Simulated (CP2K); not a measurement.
## Refining one setting for K₂ReBr₆ (Fm-3m, 9 atoms in the cell)

```xyz
9
Lattice="7.3857 0.0000 0.0000 3.6929 6.3962 0.0000 3.6929 2.1321 6.0304" Properties=species:S:1:pos:R:3 pbc="T T T"
Re     0.0000     0.0000     0.0000
Br     7.3857     2.0383     1.4413
Br     5.4581     5.3771     1.4413
Br     7.3857     6.4900     4.5892
Br     9.3134     3.1512     4.5892
Br     5.4581     3.1512     4.5892
Br     9.3134     5.3771     1.4413
K      3.6929     2.1321     1.5076
K     11.0786     6.3962     4.5228
```

Method: CP2K with PBEsol, GPW, DZVP-MOLOPT-SR-GTH basis, GTH-PBE potentials (GTH_POTENTIALS).

The starting cell comes from a database of published, mostly measured structures (it also holds non-ambient and calculated ones), without a prior relaxation at this level. Spin polarisation is off; with an odd number of electrons in the cell that forces a metal, and a magnetic state may lie lower. Values carry the incompleteness of an atom-centred basis. The potentials were made for another functional than the one used.

Held fixed: CUTOFF = 500 Ry; REL_CUTOFF = 50 Ry; SMEAR/METHOD = MARZARI_VANDERBILT; SIGMA = 0.1 eV; XC_FUNCTIONAL = PBE:PBESOL; Re/BASIS_SET = DZVP-MOLOPT-SR-GTH; Re/POTENTIAL = GTH-PBE-q15; Br/BASIS_SET = DZVP-MOLOPT-SR-GTH; Br/POTENTIAL = GTH-PBE-q7; K/BASIS_SET = DZVP-MOLOPT-SR-GTH; K/POTENTIAL = GTH-PBE-q9; METHOD = GPW; EPS_DEFAULT = 1e-10; NGRIDS = 5; SCF_GUESS = ATOMIC; EPS_SCF = 1e-06; MAX_SCF = 100; ADDED_MOS = 13; MIXING/METHOD = BROYDEN_MIXING.

One setting was refined from run 1 to run 8; energies are per atom, relative to the last run.

```tsv
run	ΔF (meV/atom)	pressure (GPa)	largest force (eV/Å)	iterations
1	440.7	4.44	0.412	17
2	-7.7	-0.81	0.022	16
3	-4.8	-0.87	0.075	16
4	-0.48	-0.79	0.078	16
5	0.02	-0.78	0.073	16
6	0.09	-0.77	0.073	16
7	0.06	-0.77	0.073	16
8	0.00	-0.78	0.073	16
```

Task: Which keyword was swept?

Result: Several could match; the one computed here: KPOINTS/SCHEME, over default, MONKHORST-PACK 2 2 2, MONKHORST-PACK 3 3 3, MONKHORST-PACK 4 4 4, MONKHORST-PACK 5 5 5, MONKHORST-PACK 6 6 6, MONKHORST-PACK 7 7 7, MONKHORST-PACK 9 9 9 (with GAMMA_CENTERED moved along).
